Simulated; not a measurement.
YN under load (space group Immm), the program with r2SCAN with spin-orbit coupling, rigid bands. Condition of this run: uniaxial stress along [110] of -1 GPa (compression positive) (the target of the relaxation). Band gap 0.56 eV, N_c = 1.18e19 cm⁻³ and N_v = 2.06e19 cm⁻³ at 300 K, conductivity masses along z (a = (0.00, 2.45, 2.45) Å; b = (2.45, 0.00, 2.45) Å; c = (2.46, 2.46, 0.00) Å) of 0.244 mₑ (electrons) and 0.529 mₑ (holes). Take k_BT = 0.02585 eV.

Problem. Find the intrinsic carrier density and the intrinsic Fermi level.

Solution. n_i = √(N_c N_v) exp(−E_g/2k_BT) = 1.56e19 × exp(−10.83) = 3.1e14 cm⁻³. The level lies (k_BT/2) ln(N_v/N_c) = 7 meV from mid-gap (positive towards the conduction band). Each 0.1 eV added to the gap lowers n_i by a factor of 6.9.

Problem. A film of it is 8 nm thick, with its normal along the direction named. Estimate the confinement energies in an infinite well.

Solution. ħ²π²/(2m t²) = 0.376 eV·nm²/(m/mₑ × t²) gives 24.1 meV for electrons and 11.1 meV for holes, so the gap would widen to about 0.60 eV. Finite barriers and nonparabolic bands lower this, and with several valleys or bands the heaviest mass along the normal sets the lowest level, not this average.

Problem. What built-in voltage has an abrupt junction with N_A = 1e17 and N_D = 1e18 cm⁻³, all dopants ionised?

Solution. V_bi = E_g/e − (k_BT/e) ln(N_c N_v/(N_A N_D)) = 0.56 − 0.02585 × 7.80 = 0.36 V, for the computed gap.

Rigid bands with the computed gap; masses take one relaxation time for all states.
